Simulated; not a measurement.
By hand: formation energy of Si3N4 (Fd-3m) from the elements

We look at the formation energy of Si3N4 (Fd-3m) from the elements. Reaction: 3 Si (diamond) + 2 N2 (gas) → Si3N4 (Fd-3m). A negative value means that the right-hand side lies lower. The value is per atom of the solid.

Si3N4 (Fd-3m), 14 atoms in the cell; this is a structure built by hand that this text hasn't matched to a measured one. Conventional cell: a = 7.7886 Å, b = 7.7886 Å, c = 7.7886 Å, α = 90.00°, β = 90.00°, γ = 90.00°.

The program with PAW potentials; structures come from PBE relaxations, nuclei static, no net charge. The program runs with its PAW set soft_1. Other levels take these structures, unless marked own geometry. The lattices are those relaxed with PBE, so at other levels the solids can be strained, which adds to the spread. A dispersion term (D3(BJ), or D4 for r2SCAN) was computed beside these levels and is taken off wherever the name lacks it.

Total energies of the cells in eV, at zero smearing width. They compare only within one column; the weights balance every element.

```json
[
 {"cell": "Si3N4 (Fd-3m)", "atoms": "14", "weight": "+1", "r2SCAN": "-6928.51878", "r2SCAN (own geometry)": "-6928.57752"},
 {"cell": "Si (diamond)", "atoms": "2", "weight": "−3", "r2SCAN": "-1278.12992", "r2SCAN (own geometry)": "-1278.13233"},
 {"cell": "N2 (gas)", "atoms": "2", "weight": "−4", "r2SCAN": "-769.62317", "r2SCAN (own geometry)": "-769.62876"}
]
```

r2SCAN: (-6928.51878) − 3 × (-1278.12992) − 4 × (-769.62317) = -15.636 eV; dividing by 14 atoms gives -1.12 eV/atom.

r2SCAN (own geometry): (-6928.57752) − 3 × (-1278.13233) − 4 × (-769.62876) = -15.665 eV; dividing by 14 atoms gives -1.12 eV/atom.

What follows from the r2SCAN value: A formula unit of Si3N4 has 7 atoms, so it forms with -1.1169 × 7 = -7.818 eV, or -754.3 kJ/mol at 96.485 kJ/mol per eV.
